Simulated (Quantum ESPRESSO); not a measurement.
A working Quantum ESPRESSO input for CdI2 (P-3m1, 9 atoms in the cell) (DFT, PBE, plane waves, GBRV 1.5 ultrasoft (PBE) pseudopotentials):

```fortran
&control
 calculation = 'scf',
 outdir = './tmp/',
 pseudo_dir = './',
 tprnfor = .true.,
 tstress = .true.,
/
&system
 ibrav = 0,
 nat = 9,
 ntyp = 2,
 ecutwfc = 40,
 ecutrho = 200,
 occupations = 'fixed',
 nbnd = 43,
/
&electrons
 conv_thr = 1.0e-11,
/
ATOMIC_SPECIES
Cd   112.4140  cd_pbe_v1.uspp.F.UPF
I    126.9045  i_pbe_v1.uspp.F.UPF
ATOMIC_POSITIONS angstrom
Cd    2.1229065238    1.2256606530    7.2048466118
Cd    0.0000000000    2.4513213059   14.4235353882
Cd    0.0000000000    0.0000000000    0.0000000000
I     0.0000000000    2.4513213059    1.7058304883
I     2.1229065238    1.2256606530   19.9225515117
I     0.0000000000    2.4513213059    8.9044048694
I     2.1229065238    1.2256606530   12.7239771306
I     0.0000000000    0.0000000000    5.5022603808
I     0.0000000000    0.0000000000   16.1261216192
K_POINTS automatic
4 4 1  0 0 0
CELL_PARAMETERS bohr
   8.0234238362     0.0000000000     0.0000000000
  -4.0117119181     6.9484888674     0.0000000000
   0.0000000000     0.0000000000    40.8717184988
```

The run converged in 13 iterations: free energy E − TS -10047.1661 eV; top of the valence band (on the code's own zero) 3.54 eV; gap on the k-point mesh 2.33 eV; pressure 1.80 GPa; largest force (vector length) 0.255 eV/Å. Each of these slips is then made, one at a time:

(1)
```diff
-/
-&electrons
- conv_thr = 1.0e-11,
```

(2)
```diff
- ecutwfc = 40,
- ecutrho = 200,
+ ecutwfc = 20,
+ ecutrho = 100,
```

Question: How does each altered input end?

Answer: 
(1) A required namelist left out. The program stopped before any SCF iteration.
```
Error in routine  read_namelists (1):
bad line in namelist &electrons: "   0.0000000000     0.0000000000    40.8717184988" (error could be in the previous line)
```

(2) An energy in the wrong unit. The run converged in 13 iterations without an error; against the sound input the free energy goes up by 703 meV/atom, the pressure goes from 1.80 to -18.33 GPa, the largest force goes from 0.255 to 0.244 eV/Å and the gap on the mesh goes from 2.328 to 2.348 eV.

The starting cell comes from a database of computed structures (which also holds hypothetical and non-ambient phases and stackings), without a prior relaxation at this level. Its lattice was rescaled by a random factor within 2.5 % of one. Spin-orbit coupling is off.

Left out of this page: 3 runs of the series outside the window shown, repeating another row's setting, or not comparable.
